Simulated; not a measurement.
## InSb: response to strain

Consider InSb in the zinc blende structure (space group F-43m, No. 216).

```yaml
crystal:
  lattice:
    - [0.00000, 3.27807, 3.27807]
    - [3.27807, 0.00000, 3.27807]
    - [3.27807, 3.27807, 0.00000]
  atoms:
    - { symbol: In, position: [0.00000, 0.00000, 0.00000] }
    - { symbol: Sb, position: [0.25000, 0.25000, 0.25000] }
```

Cartesian axes are those of the cell as printed.

Strains are applied to the cell and any free atomic positions relax.

Level of theory: r2SCAN (PAW, spin-orbit coupling left out).

Candidates:
(a) uniaxial strain ε_zz = +2.00 %
(b) uniaxial strain ε_zz = +2.50 %
(c) uniaxial strain ε_zz = +3.00 %
(d) uniaxial strain ε_zz = +1.00 %
(e) uniaxial strain ε_zz = +1.50 %

Notes on the quantities. energy relative to the base: free energy F.

Order them by energy relative to the base, lowest first.

(d) uniaxial strain ε_zz = +1.00 % (+0.7 meV/atom), (e) uniaxial strain ε_zz = +1.50 % (+1.5 meV/atom), (a) uniaxial strain ε_zz = +2.00 % (+2.7 meV/atom), (b) uniaxial strain ε_zz = +2.50 % (+4.3 meV/atom), (c) uniaxial strain ε_zz = +3.00 % (+6.1 meV/atom)

Stability against distortions was not tested. The final runs are not spin-polarised.
